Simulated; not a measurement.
(Al,Y)N: Al$_{7}$YN$_{8}$

A 16-atom cell of (Al,Y)N started in the wurtzite structure, site fractions Al 0.875, Y 0.125, short-range order -0.14 among the nearest mixed sites (0 is random, a negative value favours unlike neighbours), space group Pm at the end.

Methods: PBE (plane waves to 420 eV, PAW); HSE06 (plane waves to 420 eV, PAW). Geometries and values that name no level are of the first. Spin–orbit coupling is left out; PBE gaps are too small against experiment. Its k-point mesh 3×4×4, Fermi–Dirac width 0.01 eV. HSE06 ran on meshes of its own (2×3×3); its edges and gaps are taken over the mesh and over extra points off it, mostly where PBE has its edges.

- volume per atom = 11.45 Å³
- Al–N bonds (within 1.22 times the sum of covalent radii) = 1.921 Å on average, from 1.850 to 1.964 (28)
- N–Y bonds (within 1.22 times the sum of covalent radii) = 2.333 Å on average, from 2.173 to 2.764 (5)
- PBE gap over the mesh and listed points off it = 3.21 eV
- HSE06 gap (2×3×3 mesh) = 4.45 eV

```xyz
16
Lattice="6.4665 0.0000 0.0000 0.0000 5.5612 -0.0070 0.0000 -0.0064 5.0935" Properties=species:S:1:pos:R:3 pbc="T T T"
Al     0.0000     1.8253    -0.0228
Y      3.2332     1.8639    -0.0863
Al     1.5484     4.6435    -0.0384
Al     4.9180     4.6435    -0.0384
Al     1.5530     0.8880     2.5524
Al     4.9134     0.8880     2.5524
Al     3.2332     3.7950     2.5446
Al     0.0000     3.6818     2.5126
N      0.0000     1.8511     1.8972
N      3.2332     1.8540     2.2429
N      1.5947     4.6173     1.8937
N      4.8718     4.6173     1.8937
N      1.4159     0.8179     4.4257
N      5.0506     0.8179     4.4257
N      3.2332     4.0071     4.4312
N      0.0000     3.6331     4.4533
```
